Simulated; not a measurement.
A 65-atom cell of H interstitial in rock-salt TiC, charge 0, off equilibrium (a step of a relaxation). Method: PBE, PAW (plane waves to 420 eV). 4×4×4 shifted k-points, no spin polarisation. The relaxation began from host sites. No random moves were made, so the site's symmetry is held. Other starts of this defect can end lower.

```
65
Lattice="8.666 0.000 0.000 0.000 8.666 0.000 0.000 0.000 8.666" Properties=species:S:1:pos:R:3 pbc="T T T"
Ti     0.000     0.000     0.000
Ti     0.000     2.167     2.167
Ti     2.167     0.000     2.167
Ti     2.167     2.167     0.000
C      0.000     0.000     2.167
C      0.000     2.167     0.000
C      2.167     0.000     0.000
C      2.167     2.167     2.167
Ti     0.000     0.000     4.333
Ti     0.000     2.167     6.500
Ti     2.167     0.000     6.500
Ti     2.167     2.167     4.333
C      0.000     0.000     6.500
C      0.000     2.167     4.333
C      2.167     0.000     4.333
C      2.167     2.167     6.500
Ti     0.000     4.333     0.000
Ti     0.000     6.500     2.167
Ti     2.167     4.333     2.167
Ti     2.167     6.500     0.000
C      0.000     4.333     2.167
C      0.000     6.500     0.000
C      2.167     4.333     0.000
C      2.167     6.500     2.167
Ti     0.000     4.333     4.333
Ti     0.000     6.500     6.500
Ti     2.167     4.333     6.500
Ti     2.167     6.500     4.333
C      0.000     4.333     6.500
C      0.000     6.500     4.333
C      2.167     4.333     4.333
C      2.167     6.500     6.500
Ti     4.333     0.000     0.000
Ti     4.333     2.167     2.167
Ti     6.500     0.000     2.167
Ti     6.500     2.167     0.000
C      4.333     0.000     2.167
C      4.333     2.167     0.000
C      6.500     0.000     0.000
C      6.500     2.167     2.167
Ti     4.333     0.000     4.333
Ti     4.333     2.167     6.500
Ti     6.500     0.000     6.500
Ti     6.500     2.167     4.333
C      4.333     0.000     6.500
C      4.333     2.167     4.333
C      6.500     0.000     4.333
C      6.500     2.167     6.500
Ti     4.333     4.333     0.000
Ti     4.333     6.500     2.167
Ti     6.500     4.333     2.167
Ti     6.500     6.500     0.000
C      4.333     4.333     2.167
C      4.333     6.500     0.000
C      6.500     4.333     0.000
C      6.500     6.500     2.167
Ti     4.333     4.333     4.333
Ti     4.333     6.500     6.500
Ti     6.500     4.333     6.500
Ti     6.500     6.500     4.333
C      4.333     4.333     6.500
C      4.333     6.500     4.333
C      6.500     4.333     4.333
C      6.500     6.500     6.500
H      1.083     1.083     1.083
```

Task: Which atoms (counted from 1) feel the largest forces, and how much energy is released by the end of this relaxation?

Result: 
```json
[
 {"atom": "Ti1", "Fx": "-0.53", "Fy": "-0.53", "Fz": "-0.53", "size (eV/Å)": "0.92"},
 {"atom": "Ti2", "Fx": "-0.53", "Fy": "0.53", "Fz": "0.53", "size (eV/Å)": "0.92"},
 {"atom": "Ti3", "Fx": "0.53", "Fy": "-0.53", "Fz": "0.53", "size (eV/Å)": "0.92"},
 {"atom": "Ti4", "Fx": "0.53", "Fy": "0.53", "Fz": "-0.53", "size (eV/Å)": "0.92"}
]
```
Relaxation lowers the energy by 0.082 eV.
